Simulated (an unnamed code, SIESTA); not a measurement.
LaGePd (C2/m, 6 atoms in the cell) computed with different codes at matched settings

Self-consistent single point.

```xyz
6
Lattice="5.2734 -2.2844 0.0000 5.2734 2.2844 0.0000 -5.2711 0.0000 5.5782" Properties=species:S:1:pos:R:3 pbc="T T T"
La     1.1984     0.0000     3.9383
La     4.0773     0.0000     1.6399
Ge     1.1117     0.0000     0.6177
Ge     4.1640     0.0000     4.9605
Pd     7.1232     0.0000     1.5513
Pd    -1.8475     0.0000     4.0268
```

Shared settings, as the unnamed code writes them: kpoints.mp_grid.grid = 5 5 3; magnetization.spin_orbit = true; scf.occupations.method = gaussian; scf.occupations.width = 0.136 eV. Potentials and cutoffs stand in the table.

| code | model | pressure (GPa) | largest force (eV/Å) | cutoff |
|---|---|---|---|---|
| unnamed code | PBEsol with spin-orbit coupling, PAW files made with PBE | -3.75 | 0.080 | default |
| SIESTA | GGA PBEsol with spin-orbit coupling, numerical atomic orbitals DZP, PseudoDojo PBEsol fully relativistic norm-conserving potentials (rewritten from UPF to PSML) | – | 0.276 | grid 300 Ry |

Size of the force on each atom (eV/Å): Sizes of forces hide their directions.

```
code      La1    La2    Ge3    Ge4    Pd5    Pd6
------  -----  -----  -----  -----  -----  -----
unnamed  0.074  0.074  0.045  0.045  0.080  0.080
SIESTA  0.126  0.126  0.207  0.207  0.276  0.276
```

A dash marks a value that a program does not give, or that is left out as unsure.

The spread over the programs that give each value: largest force within 0.196 eV/Å.

SIESTA uses small atom-centred bases, whose incompleteness enters pressures, forces and empty levels differently from a plane-wave cutoff.

The starting cell comes from a database of computed structures (which also holds hypothetical and non-ambient phases and stackings), without a prior relaxation at this level.

Left out of this page: Elk (not drawn, or without a comparable value).

Keys are those of the unnamed code.
